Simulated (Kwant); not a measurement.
Device: π system c1ccncc1 between two chain leads. The π system is taken as planar. Atoms are numbered from 0 in the order of the SMILES. Site energies (eV, carbon 0): [0.0, 0.0, 0.0, -1.2, 0.0, 0.0]. Bonds (i, j, β in eV): (0,1,-2.4) (1,2,-2.4) (2,3,-2.4) (3,4,-2.4) (4,5,-2.4) (5,0,-2.4). Leads: chains of hopping −3.6 eV, joined by −1.2 eV to atoms 1 and 2.

Site energies and bond integrals are typed Hückel values.

Kwant, Hückel tight-binding model, one pz orbital an atom, one spin, coherent transport at 0 K. Conductance is in e²/h.

Sweep values stay those of the base run.

Base results: mean G (e²/h) over the sweep 0.17; transmission at E = 0 0.027.

Problem. What follows from this one change: contacts moved from atoms [1, 2] to [1, 4]?

Solution. mean G over the sweep 0.17 → 0.21 e²/h; transmission at E = 0 little changed (0.027).

Problem. What follows from this one change: contacts moved from atoms [1, 2] to [0, 2]?

Solution. mean G over the sweep 0.17 → 0.076 e²/h; transmission at E = 0 0.027 → 0.0017.
